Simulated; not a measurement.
Consider Au in the fcc (Cu type) structure (space group Fm-3m, No. 225; a = 4.1579 Å; relaxed with 0.1 eV smearing). Axes: x, y, z lie along the cube axes.

Computed with PBE, no spin-orbit coupling.

Strains are applied to the cell and any free atomic positions relax; under biaxial strain the out-of-plane vector relaxes too.

One change was made to it. Results:

| quantity | base | after |
|---|---|---|
| volume per atom | 17.97 Å³ | 17.92 Å³ |
| pressure (mean of the normal stresses, compression positive) | 0.0 GPa | 0.4 GPa |

### Question
What was done to the base?
A) biaxial strain +1.00 %, plane normal [001], relaxed out of plane
B) biaxial strain −2.50 %, plane normal [001], relaxed out of plane
C) biaxial strain −1.00 %, plane normal [001], relaxed out of plane

### Answer
C, biaxial strain −1.00 %, plane normal [001], relaxed out of plane. For comparison, the pressure in the other runs: biaxial strain −2.50 %, plane normal [001], relaxed out of plane gives 1.4 GPa; biaxial strain +1.00 %, plane normal [001], relaxed out of plane gives -0.3 GPa.

No phonon test of stability was made.
